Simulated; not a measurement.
This input is the reference run, TiC in the rock salt structure (space group Fm-3m, No. 225; relaxed with 0.1 eV smearing), computed with PBEsol, PAW, 420 eV (no SOC):

Input:
```yaml
crystal:
  lattice:
    - [0, 2.1466585678, 2.1466585678]
    - [2.1466585678, 0, 2.1466585678]
    - [2.1466585678, 2.1466585678, 0]
  atoms:
    - { symbol: Ti, position: [0, 0, 0] }
    - { symbol: C, position: [0.5, 0.5, 0.5] }
basis: { ecutwfc: 420, ecutrho_ratio: 4, xc_grid: 2, fft_grid_basis: typed }
kpoints: { mp_grid: { grid: [23, 23, 23] } }
hamiltonian:
  xc: pbesol
  dispersion: none
  pseudopotentials: { kind: paw }
scf: { occupations: { method: fermi_dirac, width: 0.1 } }
relax: { f_tol: 0.005, max_steps: 30, cell: { stress_tol: 0.01 } }
output: { forces: true, stress: true }
checkpoint: { write: state.ck, write_every: 1000 }
```

Q: Write the input for this change: the cell that this run relaxes to (2.1466827525 Å in place of each 2.1466585678 Å) is scaled by 1.0050 in all directions; the atoms relax in the strained cell, in at most 50 steps, with the SCF's `dr2_threshold` set to 0.0000000002.

A: 
Input:
```yaml
crystal:
  lattice:
    - [0, 2.1574161662, 2.1574161662]
    - [2.1574161662, 0, 2.1574161662]
    - [2.1574161662, 2.1574161662, 0]
  atoms:
    - { symbol: Ti, position: [0, 0, 0] }
    - { symbol: C, position: [0.5, 0.5, 0.5] }
basis: { ecutwfc: 420, ecutrho_ratio: 4, xc_grid: 2, fft_grid_basis: typed }
kpoints: { mp_grid: { grid: [23, 23, 23] } }
hamiltonian:
  xc: pbesol
  dispersion: none
  pseudopotentials: { kind: paw }
scf: { occupations: { method: fermi_dirac, width: 0.1 }, convergence: { dr2_threshold: 0.0000000002 } }
relax: { f_tol: 0.005, max_steps: 50 }
output: { forces: true, stress: true }
checkpoint: { write: state.ck, write_every: 1000 }
```
This is the input that was run.

Whether these cells are dynamically stable was not tested. The final runs are not spin-polarised.
